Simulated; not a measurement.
Consider VBiO4 (space group I4_1/a, No. 88; a = 5.121 Å, c = 11.623 Å). Axes: x, y, z lie along a, b, c of the conventional cell.

Computed with r2SCAN (plane waves to 500 eV, PAW, spin-orbit coupling left out), earlier PAW set.

The change: the cell is compressed by 0.98 % along y with no lateral relaxation, atoms relaxed at fixed cell.

Task: Predict the stress tensor and what it implies for the stiffness.

Result: Stress of the strained cell less that of the base (GPa, compression positive):
```
   1.32    0.23    0.00
   0.23    2.15    0.00
   0.00    0.00    1.04
```

Then −Δσ_ii/ε with ε = -0.0098 gives relaxed-ion elastic constants: C22 ≈ 220 GPa, C12 ≈ 135 GPa and C23 ≈ 106 GPa.

Whether these cells are dynamically stable was not tested. Starting moments died away, wholly or in part, for the base; another magnetic solution may exist. The final runs are not spin-polarised.

The program is a first-principles code.
